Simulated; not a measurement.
Take HgF$_{2}$ in the fluorite structure (space group Fm-3m, No. 225; a = 5.539 Å) as the base. Axes: x, y, z lie along the cube axes.

Level of theory: PBEsol (PAW; 420 eV plane waves; spin-orbit coupling left out).

Base values:

| Quantity | Value |
|---|---|
| Band gap | 0.80 eV |
| Valence-band top at Γ | 0.00, 0.00, 0.00 eV |

It is then changed as follows: uniaxial strain ε_zz = −3.00 %, all other strain components held at zero; the atoms relax in the strained cell.

### Question
Predict the new stress.

### Answer
The stress (xx, yy, zz, yz, xz, xy; compression positive) amounts to (2.53, 2.53, 4.90, 0.00, 0.00, 0.00) GPa.

### Question
What happens to the band gap?

### Answer
The band gap decreases by 0.03 eV to 0.77 eV.

### Question
What happens to the valence-band top at Γ?

### Answer
The valence-band top at Γ (three highest levels, from the VBM) becomes 0.00, 0.00, -0.07 eV (base: 0.00, 0.00, 0.00 eV).

### Question
Estimate the effect on the energy relative to the base.

### Answer
The energy rises by 6.4 meV/atom.

With Hg present, leaving out spin-orbit coupling can change the band edges. Gaps are Kohn–Sham eigenvalue differences; semilocal functionals usually give less than the measured gap. Stability against distortions was not tested.
